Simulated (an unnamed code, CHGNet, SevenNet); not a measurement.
## SiNi2 (P6₃/mmc, No. 194, 6 atoms in the cell; start mp-507; a measured phase of this formula has another space group): properties by level of theory

```
level (code)           lattice parameter a (Å)  c axis length (Å)
---------------------  -----------------------  -----------------
CHGNet 0.3.0                             3.913              4.950
CHGNet-r²SCAN                            3.888                [?]
SevenNet-0                                 [?]              4.937
SevenNet-l3i5                              [?]              4.971
PBE-D3(BJ) (unnamed code)                        [?]              4.916
r²SCAN+rVV10 (unnamed code)                      [?]              4.913
```

**Question.** Complete the blanks.

**Answer.** 
- CHGNet-r²SCAN, c axis length (Å): 4.872
- SevenNet-0, lattice parameter a (Å): 3.918
- SevenNet-l3i5, lattice parameter a (Å): 3.909
- PBE-D3(BJ) (unnamed code), lattice parameter a (Å): 3.871
- r²SCAN+rVV10 (unnamed code), lattice parameter a (Å): 3.864

Caveats: the relaxation could not lower the start's symmetry, so the cell can be a saddle point above a distorted one (CHGNet 0.3.0, CHGNet-r²SCAN, SevenNet-0, SevenNet-l3i5, PBE-D3(BJ), r²SCAN+rVV10). The unnamed code's density-functional and Hartree–Fock values are scalar-relativistic unless marked +SOC, with PAW data made under PBE.

The crystal itself was run without spin with PBE-D3(BJ), r²SCAN+rVV10; a magnetic state was not tried in these runs.

The computed numbers hold no vibrational or temperature effects.

A start named mp-… is a Materials Project structure, which need not be a measured phase.
